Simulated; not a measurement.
A structure of MnP-type NiSi (0 0 1) on wurtzite GaN (1 0 0) (film strained to the substrate, started from cuts of the bulks and a machine-learned relaxation) off equilibrium:

```xyz
34
Lattice="5.2431 0.0000 -0.0064 0.0000 3.2185 0.0554 2.1611 -0.8728 24.5949" Properties=species:S:1:pos:R:3 pbc="T T T"
Ga     2.3180     1.7426     1.7800
Ga     4.9055     0.1529     0.6594
N      4.3013     1.7445     1.7359
N      1.6001     0.1461     0.9980
Ga     2.3941     0.0897     4.5285
Ga     5.0070     1.7162     3.5990
N      4.3620     0.0902     4.4990
N      1.7300     1.7145     3.6630
Ga     2.4000     1.6516     7.3238
Ga     5.0224     0.0591     6.3554
N      4.3668     1.6517     7.2983
N      1.7441     0.0592     6.3810
Ga     2.3718    -0.0147    10.0770
Ga     5.0050     1.6115     9.1553
N      4.3369    -0.0142    10.0206
N      1.7309     1.6106     9.1783
Ga     2.2218     1.5034    12.9985
Ga     4.9073    -0.0742    11.9053
N      4.1764     1.5153    12.6935
N      1.6424    -0.0806    11.9313
Ni     3.7793     2.6542    18.1206
Ni     6.4386     2.6797    17.4125
Ni     6.6691     1.1434    15.2894
Ni     4.0762     1.1931    14.6103
Si     2.9434     2.7557    15.8616
Si     5.5094     2.6134    19.6068
Si     2.1700     1.0381    18.7169
Si     4.8777     1.0723    16.7247
Ni     3.7182    -0.6948    23.6390
Ni     6.3606    -0.6783    22.9923
Ni     6.5115     0.9737    20.9048
Ni     3.9119     0.9900    20.2026
Si     2.8489    -0.6476    21.5437
Si     4.8218     0.9379    22.4904
```

The numbers are results of PBE (plane waves to 420 eV, PAW), not measurements. Spin–orbit coupling is left out; the runs are not spin-polarised. Its k-point mesh 6×10×1, Fermi–Dirac width 0.05 eV.

### Question
What forces act on the atoms (eV/Å, in the order given), and what is the pressure?

### Answer
| atom | Fx | Fy | Fz |
|---|---|---|---|
| Ga1 | 0.402 | -0.001 | 0.251 |
| Ga2 | -0.513 | -0.030 | 1.802 |
| N3 | -0.208 | 0.008 | -0.530 |
| N4 | 0.027 | 0.016 | -1.090 |
| Ga5 | -0.069 | 0.002 | -0.034 |
| Ga6 | -0.062 | -0.010 | -0.181 |
| N7 | -0.006 | 0.006 | -0.005 |
| N8 | -0.033 | -0.007 | -0.066 |
| Ga9 | -0.081 | -0.003 | -0.001 |
| Ga10 | -0.079 | -0.010 | -0.050 |
| N11 | 0.016 | -0.005 | -0.002 |
| N12 | 0.068 | -0.025 | 0.070 |
| Ga13 | -0.048 | -0.042 | 0.078 |
| Ga14 | -0.071 | -0.007 | -0.040 |
| N15 | -0.040 | -0.029 | 0.075 |
| N16 | -0.019 | -0.013 | 0.065 |
| Ga17 | -0.378 | 0.140 | -1.451 |
| Ga18 | 0.246 | -0.120 | -0.246 |
| N19 | 0.229 | -0.045 | 0.960 |
| N20 | -0.173 | -0.119 | 0.622 |
| Ni21 | 0.420 | -0.018 | -0.308 |
| Ni22 | 0.238 | -0.009 | 0.055 |
| Ni23 | -0.161 | 0.082 | 0.016 |
| Ni24 | -0.086 | 0.126 | -0.048 |
| Si25 | 0.281 | 0.002 | -0.082 |
| Si26 | 0.126 | -0.015 | 0.074 |
| Si27 | 0.060 | -0.009 | 0.076 |
| Si28 | -0.362 | 0.005 | -0.145 |
| Ni29 | 0.625 | 0.037 | 0.470 |
| Ni30 | 0.098 | 0.010 | -0.469 |
| Ni31 | -0.214 | 0.038 | -0.220 |
| Ni32 | -0.367 | 0.025 | 0.225 |
| Si33 | 0.386 | 0.016 | 0.160 |
| Si34 | -0.251 | 0.007 | -0.027 |

Pressure: 0.48 GPa.
